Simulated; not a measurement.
For cubic perovskite PbTiO₃ (cubic high-temperature phase), PBE-D4 (PAW) gives:

- equilibrium lattice constant a: 3.944 Å
- bulk modulus B0: 180 GPa
- band gap: 1.64 eV

### Question
What does PBE0 (plane waves, PAW) give for the same quantities?

### Answer

- lattice constant a: 3.922 Å (falls by 0.6 %)
- bulk modulus: 199 GPa (goes up by 11 %)
- band gap: 3.42 eV (goes up by 1.78 eV)

For comparison: lattice constant a 3.93 Å (measured, 0 K, cubic phase extrapolated to 0 K; as tabulated in Bilc et al. (2008), arXiv:0805.0753).

Changes are worked out from the printed values.

Unless a cell is named, each level is at its own relaxed cell (PBE-D4 12.27, PBE0 12.07 Å³/atom).

Levels without +SOC leave out spin–orbit coupling, which shifts energies and cells of such heavy elements.

Levels without +SOC have no spin–orbit coupling; where heavier elements are present it shifts gaps, mostly down, and can invert bands. Density-functional gaps are differences of (generalised) Kohn–Sham levels.

Caveats: the relaxation could not lower the start's symmetry, so the cell can be a saddle point above a distorted one (PBE-D4, PBE0). The program's density-functional and Hartree–Fock values are scalar-relativistic unless marked +SOC, with PAW data made under PBE.
